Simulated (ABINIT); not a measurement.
A user runs ABINIT on RbNiCl3 (P6_3/mmc, 10 atoms in the cell) and asks whether the run is sound. The aim is a self-consistent single point with DFT, PBEsol, plane waves, PAW (JTH v2.0 PBE PAW, files made for PBE).

Cell that was meant: a = 6.9550 Å, b = 6.9550 Å, c = 5.9060 Å, α = 90.00°, β = 90.00°, γ = 120.00°.

Part of the input:

```
pawecutdg 60
ixc -116133
nsppol 2
occopt 3
tsmear 0.1 eV
nband 63
kptopt 1
```

The program printed (abridged):

```
 Symmetries : space group P6_3/m m c (#194); Bravais hP (primitive hexag.)

 -outvars: echo values of preprocessed input variables --------
   [... lines left out ...]

 Coarse grid specifications (used for wave-functions):

 getcut: wavevector=  0.0000  0.0000  0.0000  ngfft=  72  72  60
         ecut(hartree)=     30.000   => boxcut(ratio)=   2.18039

 Fine grid specifications (used for densities):

 getcut: wavevector=  0.0000  0.0000  0.0000  ngfft=  96  96  80
         ecut(hartree)=     60.000   => boxcut(ratio)=   2.05569

   1.64675180E+04                                ecore*ucvol(ha*bohr**3)

_setup2: Arith. and geom. avg. npw (full set) are   13094.500   13094.500
--- !BeginCycle
solver: {iscf: 17, nstep: 100, nline: 4, wfoptalg: 10, }
tolerances: {tolvrs: 1.00E-10, }
...

     iter   Etot(hartree)     deltaE(h) residm    nres2    magn
 ETOT  1  -473.11720123475    -4.73E+02 1.09E+01 3.61E+01 0.000
 ETOT  2  -481.50178648539    -8.38E+00 4.55E-02 3.14E+02 0.000
 ETOT  3  -481.26603374770     2.36E-01 1.27E-02 3.75E+01 0.000
 ETOT  4  -481.25901066293     7.02E-03 3.40E-03 3.06E+01 0.000
 ETOT  5  -481.22413337434     3.49E-02 2.36E-03 8.51E+00 0.000
   [... 12 lines left out ...]
 ETOT 18  -481.21291204192     1.48E-11 2.10E-06 4.16E-10 0.000
 ETOT 19  -481.21291204197    -4.10E-11 3.16E-07 1.57E-10 0.000
 ETOT 20  -481.21291204194     2.16E-11 1.09E-06 1.31E-10 0.000
 ETOT 21  -481.21291204195    -3.18E-12 1.65E-07 8.07E-11 0.000
 At SCF step   21       nres2   =  8.07E-11 < tolvrs=  1.00E-10 =>converged.

 Cartesian components of stress tensor (hartree/bohr^3)
  sigma(1 1)=  1.03204788E-04  sigma(3 2)=  0.00000000E+00
  sigma(2 2)=  1.03204788E-04  sigma(3 1)=  0.00000000E+00
  sigma(3 3)=  1.40295196E-04  sigma(2 1)=  2.76453193E-15

 Integrated electronic and magnetization densities in atomic spheres:
 Radius=ratsph(iatom), smearing ratsm=  0.0000. Diff(up-dn)=approximate z local magnetic moment.
 Atom    Radius    up_density   dn_density  Total(up+dn)  Diff(up-dn)
    1   2.31325     3.446070     3.446070      6.892139    -0.000000
    2   2.31325     3.446070     3.446070      6.892139    -0.000000
    3   1.80365     2.155441     2.155441      4.310881     0.000000
   [... lines left out ...]
 Total magnetization (from the atomic spheres):             0.000001
 Total magnetization (exact up - dn):                       0.000001
 Fermi (or HOMO) energy (hartree) =   0.08778   Average Vxc (hartree)=  -0.33155
   [... lines left out ...]
total_energy        : -4.81212910577521E+02
total_energy_eV     : -1.30944692281128E+04
...

-Cartesian components of stress tensor (GPa)         [Pressure= -3.4001E+00 GPa]
- sigma(1 1)=  3.03638918E+00  sigma(3 2)=  0.00000000E+00
- sigma(2 2)=  3.03638918E+00  sigma(3 1)=  0.00000000E+00
- sigma(3 3)=  4.12762647E+00  sigma(2 1)=  8.13353237E-11

 Calculation completed.
```

### Question
Is this run sound? If not, what is wrong?

### Answer
The run is not sound. The fault is a spin-polarised run without starting moments. If both spin channels start alike, symmetry can keep them alike, and the run can end in a non-magnetic state; some programs refuse such an input or seed a moment themselves. To fix it, give starting moments. The run converged in 21 iterations without an error; against the sound input the free energy goes up by 81.6 meV/atom, the pressure goes from -2.46 to -3.40 GPa, the largest force goes from 0.236 to 0.294 eV/Å and the size of the net moment goes from 0.40 to 0.00 μB/atom.

The sound input it was made from differs as follows (other fixes are possible):
```diff
+spinat
+      0 0 0
+      0 0 0
+      0 0 0
+      0 0 0
+      0 0 0
+      0 0 0
+      0 0 0
+      0 0 0
+      0 0 2
+      0 0 2
```

With that input, the run converged in 26 iterations: free energy E − TS -13095.29 eV; pressure -2.46 GPa; largest force (vector length) 0.236 eV/Å; size of the cell's spin moment 3.99 μB; site moments (μB, in the program's spheres or projections) Rb 0.00, Rb 0.00, Cl 0.13, Cl 0.13, Cl 0.13, Cl 0.13, Cl 0.13, Cl 0.13, Ni 1.42, Ni 1.42 (DFT, PBEsol, plane waves, PAW (JTH v2.0 PBE PAW, files made for PBE)).

On the sound input: the starting cell comes from a database of published, mostly measured structures (it also holds non-ambient and calculated ones), without a prior relaxation at this level. The magnetic order is ferromagnetic, as in the typed start, whereas real RbNiCl3 orders antiferromagnetically along its chains at low temperature; that order was not run here. Both runs use a coarse 2×2×2 k-mesh, so the energy difference between them is rough. The potentials were made for another functional than the one used.

These are the values that this program gave, and no reference: the one-centre exchange-correlation terms come from a truncated expansion.
